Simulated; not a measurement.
(AlN)7/(ZnO)7 zinc blende (110) superlattice on AlN (AlN and ZnO held in this type, which need not be the stable form)

A (110) superlattice of 7 layers of AlN and 7 of ZnO (both in the zinc blende type), in-plane lattice that of AlN; the cell holds Al7N7Zn7O7 (AlN and ZnO held in this type, which need not be the stable form). Offsets are the edge of ZnO less that of AlN.

Methods: PBE (plane waves to 420 eV, PAW); HSE06 (plane waves to 420 eV, PAW). Geometries and values that name no level are of the first. No spin–orbit coupling; PBE gaps are too small against experiment. Its k-point mesh 8×6×1, Fermi–Dirac width 0.01 eV. HSE06 ran on meshes of its own (6×5×6); its edges and gaps are taken over the mesh and over extra points off it, mostly where PBE has its edges.

* **period**: 22.78 Å
* **in-plane lattice vector**: 3.113 Å
* **strain of bulk ZnO held on this lattice, in plane and along the normal**: -4.66 %, then +4.69 %
* **PBE gap of the superlattice over the mesh and listed points off it**: 1.36 eV
* **valence offset, ZnO less AlN (PBE)**: +0.11 eV
* **valence offset, ZnO less AlN (HSE06 edges on the PBE line-up)**: -0.23 eV

```xyz
28
Lattice="3.1135 0.0000 0.0000 0.0000 4.4031 0.0000 0.0000 0.0000 22.7816" Properties=species:S:1:pos:R:3 pbc="T T T"
Al     0.0000    -0.0325     0.0211
N      1.5567     1.0009     0.0576
Al     1.5567     2.1351     1.5653
N      0.0000     3.2299     1.5481
Al     0.0000    -0.0682     3.1148
N      1.5567     1.0316     3.1216
Al     1.5567     2.1315     4.6741
N      0.0000     3.2331     4.6741
Al     0.0000    -0.0682     6.2334
N      1.5567     1.0316     6.2266
Al     1.5567     2.1351     7.7829
N      0.0000     3.2299     7.8001
Al     0.0000    -0.0325     9.3271
N      1.5567     1.0009     9.2906
Zn     1.5567     2.1358    10.8888
O      0.0000     3.4358    10.9032
Zn     0.0000     0.0235    12.6412
O      1.5567     1.2379    12.6568
Zn     1.5567     2.2298    14.3581
O      0.0000     3.4416    14.3512
Zn     0.0000     0.0277    16.0649
O      1.5567     1.2377    16.0649
Zn     1.5567     2.2298    17.7718
O      0.0000     3.4416    17.7787
Zn     0.0000     0.0235    19.4886
O      1.5567     1.2379    19.4730
Zn     1.5567     2.1358    21.2411
O      0.0000     3.4358    21.2266
```
